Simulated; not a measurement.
Band offset of Si/AlP (110) on Si by the potential line-up, from a (110) superlattice of 7 layers of Si and 7 of AlP (both in the zinc blende type), in-plane lattice that of Si strained by +3 %; the cell holds Si14Al7P7. Offsets are the edge of AlP less that of Si.

Methods: PBE (plane waves to 420 eV, PAW); HSE06 (plane waves to 420 eV, PAW). Geometries and values that name no level are of the first. Spin–orbit coupling is left out; PBE gaps are too small against experiment. Its k-point mesh 6×4×1, Fermi–Dirac width 0.01 eV. HSE06 ran on meshes of its own (4×3×1, 5×4×5); its edges and gaps are taken over the mesh and over extra points off it, mostly where PBE has its edges.

```csv
quantity (eV),Si,AlP
valence edge over the bulk's mean potential (HSE06),4.136,2.127
conduction edge over the same (HSE06),5.102,4.302
```

In the superlattice the mean electrostatic potential energy in AlP lies +0.928 eV against that in Si (PBE).

### Question
Work out the offsets and the type of alignment.

### Answer
Valence: 2.127 − (4.136) + (+0.928) = -1.08 eV. Conduction: 4.302 − (5.102) + (+0.928) = +0.13 eV. The junction is type I (straddling).
